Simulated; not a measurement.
# spinel ZnGa2O4: the defect Nb_Ga

The numbers are results of PBE, PAW (plane waves to 420 eV), not measurements. Cell: 56 sites, 1×1×1; final energies on a 2×2×2 Γ-centred mesh. Site at the start: the Ga site. Finite-size correction: monopole term and site-potential alignment. Dielectric constants: PBE linear response of the host. These values are not converged in cell size to better than tenths of an eV.  Spin–orbit coupling is left out. Each state is the lowest found from its start.

```json
[
 {"charge": "+2", "moment (μB)": "not spin-polarised", "point group": "D3d", "largest move off a lattice site (Å)": "0.07", "image correction with alignment (eV)": "1.21", "above the lowest spin state (eV)": "0.00"},
 {"charge": "+1*", "moment (μB)": "fractional", "point group": "–", "largest move off a lattice site (Å)": "0.07", "image correction with alignment (eV)": "–", "above the lowest spin state (eV)": "0.00"},
 {"charge": "0†", "moment (μB)": "fractional", "point group": "–", "largest move off a lattice site (Å)": "0.14", "image correction with alignment (eV)": "0.00", "above the lowest spin state (eV)": "0.00"},
 {"charge": "0*", "moment (μB)": "not spin-polarised", "point group": "D3d", "largest move off a lattice site (Å)": "0.06", "image correction with alignment (eV)": "–", "above the lowest spin state (eV)": "0.40"},
 {"charge": "−1*", "moment (μB)": "2.0", "point group": "–", "largest move off a lattice site (Å)": "0.16", "image correction with alignment (eV)": "–", "above the lowest spin state (eV)": "0.00"},
 {"charge": "−1*", "moment (μB)": "2.0", "point group": "–", "largest move off a lattice site (Å)": "0.16", "image correction with alignment (eV)": "–", "above the lowest spin state (eV)": "0.00"}
]
```

* At this level the carrier isn't localised at the defect: at charge +1 electrons occupy the conduction band; at charge −1 electrons occupy the conduction band. Such a state is shallow or no state of the defect, and this cell gives it no level.

† Not settled in this cell, so no level is given: charge 0: fractional moment, level within 0.1 eV of a band edge or past it.

Point groups are those of the whole cell at tolerances of 0.03 and 0.1 Å ("near" where only the looser one holds); none is given for unsettled states.

Starting moments that weren't kept: charge −1 began with 3 μB and ended with 2.0; charge −1 began with 1 μB and ended with 2.0.

Flagged in the runs: a doubtful potential alignment, a host whose relaxation on this sampling wasn't shown to rest.

All states together cost very roughly 3 core-hours.
